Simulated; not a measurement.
Worked sum: energy of one form of HC over another

This concerns the energy of one form of HC over another. Both forms are molecular crystals of cyclooctatetraene, C8H8, and differ in how the molecules pack. The value is E(A) − E(B), in meV per atom.

A: HC (P-1), 32 atoms in the cell; this is a structure built by hand that this text hasn't matched to a measured one. Conventional cell: a = 6.0784 Å, b = 6.0800 Å, c = 9.0783 Å, α = 77.42°, β = 77.53°, γ = 68.53°.

B: HC (Aea2), 32 atoms in the primitive cell; this is a structure built by hand that this text hasn't matched to a measured one. Conventional cell: a = 7.4930 Å, b = 7.4981 Å, c = 10.7648 Å, α = β = γ = 90.00°.

The program with PAW potentials; structures come from PBE+D3(BJ) relaxations, nuclei static, no net charge. The program runs with its default PAW set. Other levels take these structures. The lattices are those relaxed with PBE+D3(BJ), so at other levels the solids can be strained, which adds to the spread. Larger cells are relaxed from a start prepared with the learned potential CHGNet, on a coarser mesh till forces fall under 0.03 eV/Å, which some starts already meet.

Total energies of the cells in eV, at zero smearing width. They compare only within one column; the weights balance every element. RPBE is run without a dispersion correction, so it lacks the main attraction between these molecules.

| cell | atoms | weight | r2SCAN+D4 | RPBE |
|---|---|---|---|---|
| A: HC (P-1) | 32 | +1 | -4279.07793 | -4288.68690 |
| B: HC (Aea2) | 32 | −1 | -4279.17103 | -4288.79575 |

r2SCAN+D4: (-4279.07793) − (-4279.17103) = 0.093 eV; dividing by 32 atoms gives 3 meV/atom.

RPBE: (-4288.68690) − (-4288.79575) = 0.109 eV; dividing by 32 atoms gives 3 meV/atom.
